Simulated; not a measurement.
Step 1 of the relaxation of Zn interstitial in zinc-blende BAs, charge +1: positions (Å) and forces (eV/Å). Method: PBE, PAW (plane waves to 420 eV). 2×2×2 shifted k-points, spin-polarised from a moment of 1 μB. The relaxation began from the geometry relaxed at the charge before, with small random moves. Other starts of this defect can end lower.

```
65
Lattice="9.6190 0.0000 0.0000 0.0000 0.0000 -9.6190 0.0000 9.6190 0.0000" Properties=species:S:1:pos:R:3:forces:R:3 pbc="T T T"
B     -0.0027    -0.0040     0.0027    0.0597    0.0078   -0.0010
B     -0.0507     2.4415    -2.4012    0.1873   -0.5226    0.2768
B      2.4256     2.4209     0.0817   -0.3217   -0.3544   -0.3264
B      2.3842    -0.0253    -2.4122    0.3738   -0.2777    0.3249
As     1.0798     3.7091    -1.0526    0.3582    0.1072   -0.4028
As     1.1045     1.0756    -3.6867   -0.3838    0.2605   -0.4922
As     3.7307     1.0780    -1.0515   -0.3054    0.2130   -0.3104
As     3.6851     3.7128    -3.7163    0.9584    0.6347   -0.4169
B     -0.0866     4.8990     0.0911   -0.0807    0.0806    0.1374
B      0.0020     7.2150    -2.4052    0.0071   -0.0217    0.0566
B      2.4037     7.2146     0.0015    0.0866   -0.0004    0.0726
B      2.4305     4.8825    -2.3835   -0.5687   -0.4626   -0.2005
As     1.1995     8.4072    -1.1883   -0.0657   -0.0056   -0.1606
As     1.1962     6.0175    -3.6137    0.1324    0.1279    0.1410
As     3.6239     6.0188    -1.1876    0.0748    0.2877    0.0745
As     3.6156     8.4039    -3.6128   -0.0938    0.1346    0.1068
B     -0.0781    -0.0850    -4.8877   -0.0388   -0.0281   -0.0702
B      0.0015     2.4096    -7.2076   -0.1071   -0.2280   -0.0971
B      2.4420     2.4026    -4.8621   -0.4966   -0.2168    0.1193
B      2.4107    -0.0002    -7.2062   -0.2762   -0.2081   -0.2199
As     1.1819     3.5854    -6.0089    0.4163    0.4385   -0.1216
As     1.1909     1.1879    -8.4029    0.1497    0.1548    0.1235
As     3.6088     1.1661    -6.0395    0.3608    0.4494    0.3321
As     3.6215     3.6215    -8.3979    0.1240    0.0514    0.1663
B      0.0032     4.8086    -4.8035   -0.0645   -0.0981   -0.0391
B     -0.0038     7.2144    -7.2142    0.0433   -0.0199    0.0751
B      2.4082     7.2186    -4.8092   -0.0358   -0.1183   -0.0113
B      2.4095     4.8094    -7.2142   -0.2169   -0.0625    0.1516
As     1.2118     8.3926    -6.0299   -0.1584    0.0518    0.0209
As     1.2045     6.0352    -8.3946   -0.0152   -0.0486    0.0645
As     3.6027     6.0325    -6.0324    0.1029   -0.0011    0.0619
As     3.6049     8.4003    -8.3914    0.1572   -0.1489    0.0060
B      4.9009    -0.0836     0.0875    0.1996   -0.2323    0.2766
B      4.8389     2.3973    -2.3738    0.1714   -0.0358   -0.2343
B      7.2199     2.4029     0.0020   -0.0481    0.0460    0.1382
B      7.2159    -0.0016    -2.4051   -0.0175   -0.0489    0.0434
As     6.0221     3.6187    -1.1816    0.0519   -0.0762   -0.1878
As     6.0232     1.1928    -3.6184   -0.1574    0.0969    0.2540
As     8.4050     1.1929    -1.1839    0.0486    0.1333   -0.2926
As     8.4044     3.6162    -3.6117   -0.0626    0.0849   -0.0447
B      4.8163     4.8145     0.0028   -0.0126   -0.0277    0.1232
B      4.8088     7.2180    -2.4009    0.0755   -0.0763    0.0300
B      7.2190     7.2193     0.0141   -0.0741   -0.1101   -0.1084
B      7.2141     4.8098    -2.4054    0.0143    0.0324    0.1521
As     6.0325     8.3906    -1.2007    0.0681    0.1064    0.0182
As     6.0366     6.0298    -3.5961   -0.0978    0.0944   -0.1507
As     8.4007     6.0368    -1.1992   -0.0816   -0.0606   -0.0204
As     8.3982     8.3907    -3.6018    0.0259    0.1212   -0.0513
B      4.8133    -0.0069    -4.8085   -0.0617    0.0011   -0.0326
B      4.8125     2.4010    -7.2062    0.0270    0.0014   -0.0431
B      7.2145     2.4002    -4.8042    0.0594    0.0505   -0.0879
B      7.2201    -0.0049    -7.2112   -0.0690   -0.0072    0.0118
As     6.0404     3.6039    -6.0284   -0.1672    0.0669    0.0836
As     6.0373     1.2103    -8.3895    0.0289   -0.1234   -0.0206
As     8.3986     1.2059    -6.0340    0.0315   -0.1121    0.1563
As     8.4020     3.6034    -8.3902   -0.1231    0.1586    0.0106
B      4.8922     4.8973    -4.8875    0.0266   -0.1021   -0.0039
B      4.8247     7.2124    -7.2079   -0.2254    0.0522   -0.0318
B      7.2185     7.2192    -4.8119   -0.0653   -0.1313    0.0850
B      7.2135     4.8214    -7.2129    0.0350   -0.1782    0.0232
As     6.0114     8.4124    -6.0053    0.1384    0.0571   -0.0641
As     6.0107     6.0144    -8.4077    0.1019    0.0262   -0.0984
As     8.4135     6.0101    -6.0063    0.1269    0.0627   -0.0463
As     8.4187     8.4129    -8.4157   -0.0067    0.0890    0.1024
Zn     2.4378     2.4111    -2.4047   -0.3240   -0.1354    0.5685
```

The cell's energy here lies 0.17 eV above the relaxed end, reached after 4 steps.
